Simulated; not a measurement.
CsSnI3 under load (space group Pm-3m), PBEsol with spin-orbit coupling, rigid bands run with an electronic-structure code. Condition of this run: hydrostatic pressure 5 GPa (the target of the relaxation). Band gap 0.34 eV, N_c = 3.95e19 cm⁻³ and N_v = 1.05e19 cm⁻³ at 300 K, conductivity masses of 0.281 mₑ (electrons) and 0.0948 mₑ (holes). Take k_BT = 0.02585 eV.

Q: What thermal injection velocity √(2k_BT/πm) limits a ballistic channel?

A: 1.01e7 cm/s for electrons and 1.75e7 cm/s for holes, a ratio of √(m_h/m_e) = 0.581, for dilute carriers.

Q: Find the intrinsic carrier density and the intrinsic Fermi level.

A: n_i = √(N_c N_v) exp(−E_g/2k_BT) = 2.04e19 × exp(−6.58) = 2.8e16 cm⁻³. The level lies (k_BT/2) ln(N_v/N_c) = -17 meV from mid-gap (positive towards the conduction band). Each 0.1 eV added to the gap lowers n_i by a factor of 6.9.

Q: What built-in voltage has an abrupt junction with N_A = 1e17 and N_D = 1e18 cm⁻³, all dopants ionised?

A: V_bi = E_g/e − (k_BT/e) ln(N_c N_v/(N_A N_D)) = 0.34 − 0.02585 × 8.33 = 0.12 V, for the computed gap.

Rigid bands with the computed gap; masses take one relaxation time for all states.

CsSnI3 under load (space group Pm-3m): a high-temperature phase held by its symmetry.
